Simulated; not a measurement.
How a calculation on a (110) slab of PtAl2 (cut from a parent of space group no. 225; 24 atoms in the cell) responds to its settings

```
CELL_PARAMETERS angstrom
      5.93069     0.00000     0.00000
      0.00000     8.38725     0.00000
      0.00000     0.00000    20.26850
ATOMIC_POSITIONS crystal
  Al 0.25000 0.87500 0.44845
  Al 0.25000 0.62500 0.34536
  Al 0.75000 0.62500 0.34536
  Al 0.75000 0.87500 0.44845
  Al 0.75000 0.12500 0.34536
  Al 0.75000 0.37500 0.44845
  Al 0.25000 0.37500 0.44845
  Al 0.25000 0.12500 0.34536
  Al 0.25000 0.37500 0.65464
  Al 0.25000 0.12500 0.55155
  Al 0.75000 0.12500 0.55155
  Al 0.75000 0.37500 0.65464
  Al 0.75000 0.62500 0.55155
  Al 0.75000 0.87500 0.65464
  Al 0.25000 0.87500 0.65464
  Al 0.25000 0.62500 0.55155
  Pt 0.00000 0.62500 0.44845
  Pt 0.50000 0.37500 0.34536
  Pt 0.50000 0.87500 0.34536
  Pt 0.00000 0.12500 0.44845
  Pt 0.00000 0.12500 0.65464
  Pt 0.50000 0.87500 0.55155
  Pt 0.50000 0.37500 0.55155
  Pt 0.00000 0.62500 0.65464
```

Base run A: PBE, PAW files, self-consistent single point.

Its settings: basis.ecutwfc = 420 eV; kpoints.mp_grid.grid = 3 3 1; hamiltonian.xc = pbe; hamiltonian.pseudopotentials = {kind: paw} (the program's default PAW files); scf.occupations.method = cold; scf.occupations.width = 0.136 eV.

The starting cell has typed, rounded lattice constants, without a prior relaxation at this level. The slab is cut from that crystal, and its faces are unrelaxed. Its lattice was rescaled in the plane by a random factor within 2.5 % of one. Spin polarisation is off. Without a gap this mesh is coarse (it stands for a supercell whose shortest in-plane vector is 18 Å).

ΔF is the free energy per atom less that of run A. 

```
run  kpoints.mp_grid.grid, scf.occupations.width  ΔF (meV/atom)  largest force (eV/Å)  TS (meV/atom)  k-points
---  -------------------------------------------  -------------  --------------------  -------------  --------
A                                3 3 1, 0.136 eV           0.00                 0.499            2.2         4
B                                 2 2 1, 0.03 eV          -48.4                 0.489           -0.1         4
C                                  2 2 1, 0.1 eV          -48.2                 0.491           -0.1         4
D                                  2 2 1, 0.3 eV          -46.7                 0.427           -7.4         4
E                                 3 2 1, 0.03 eV           -3.5                 0.444            0.4         4
F                                  3 2 1, 0.1 eV           -4.3                 0.452            1.0         4
G                                  3 2 1, 0.3 eV           -6.6                 0.509            3.2         4
H                                 3 3 1, 0.03 eV           1.41                 0.465            0.1         4
I                                  3 3 1, 0.1 eV           0.58                 0.492            1.6         4
J                                  3 3 1, 0.3 eV           -3.1                 0.463            5.9         4
K                                 4 3 1, 0.03 eV           -6.7                 0.539           -0.1         6
L                                  4 3 1, 0.1 eV           -6.7                 0.500            0.6         6
M                                  4 3 1, 0.3 eV           -8.5                 0.442            1.9         6
```

Run J against A: The free energy falls by 3.1 meV/atom and the largest force goes from 0.499 to 0.463 eV/Å.

Run G against A: The free energy falls by 6.6 meV/atom and the largest force moves little (0.499 to 0.509 eV/Å).

Keys are those of the program.
